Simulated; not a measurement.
Relaxation of the outer planes of the (10-10) surface of hexagonal (lonsdaleite) Ge in its 1x1 cell, outermost plane spacing 1.17 Å in the ideal cut.

These are PBE (plane waves to 420 eV, PAW) values and carry that method's errors.

Model: 16-atom slab, 11.7 Å thick at the start, 6x4x1 mesh, Fermi-Dirac 0.025 eV, dipole correction, all atoms relaxed; start symmetry kept, larger cells not searched; no spin (no spin-polarised run to compare, though such a face may carry moments), no spin-orbit, no U. The slab shows no gap on its mesh.

| plane | atoms | bulk spacing to the next (Å) | relaxed spacing (Å) | change (%) | rumpling (Å) |
|---|---|---|---|---|---|
| 1 | 2 Ge | 1.172 | 1.005 | -14.2 | 0.00 |
| 2 | 2 Ge | 2.344 | 2.369 | 1.0 | 0.00 |
